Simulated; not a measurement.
**KCl: energy against strain**

KCl (rock salt, Fm-3m, 32.484 Å³/atom at rest, cube axes along x, y and z) under a strain ε along a cube axis (axis z), the other axes held. PBE in a plane-wave DFT program (PAW, default set), 420 eV, 9×9×9 Γ-centred mesh, Fermi-Dirac smearing 0.05 eV; ions are relaxed within the symmetry of each cell.

Here s stands for strain and y for E less E0.

```
strain (%)  E less E0 (meV/atom)
----------  --------------------
-1.50                       0.89
-1.00                       0.39
-0.50                       0.10
0.00                        0.00
0.50                        0.09
1.00                        0.35
1.50                        0.76
3.00                           ?
```

Taking a parabola for y over the 7 complete rows: Least squares gives y = 0.003 - 0.0343·s + 0.3657·s². Residuals (row less fit): 0.013, -0.013, -0.012, -0.003, 0.013, 0.016, -0.014; standard error 0.016 (degrees of freedom: 4). Twice the quadratic coefficient over the volume, 2 × 0.3657 meV × 10⁴ × 0.1602 / 32.484 Å³, is the elastic constant C11 = 36 ± 0.7 GPa.

Task: Predict the withheld y at s = 3.00 from the fit, and compare with the calculation.

Result: y = 0.003 - 0.0343 × 3.0 + 0.3657 × 3.0² = 3.191 meV/atom. The calculation gives 2.85 meV/atom, 0.341 meV/atom below the prediction (12.0 % of the range of y in the table). The row lies outside the fitted rows, so this is an extrapolation. From the scatter of the fitted rows alone, a prediction at this place has a standard error of 0.063 meV/atom, so the miss is 5.4 times that.

One order more, fitted to all 13 runs of the series, follows each within 0.01, so the miss is the next term of a smooth law. Rows are the converged runs of the series near zero and its far end; series whose fitted rows scatter by over a few per cent of the range, as at a crossing or softening among them, aren't shown in this form. Most that stay on the fit to the last digits aren't either.
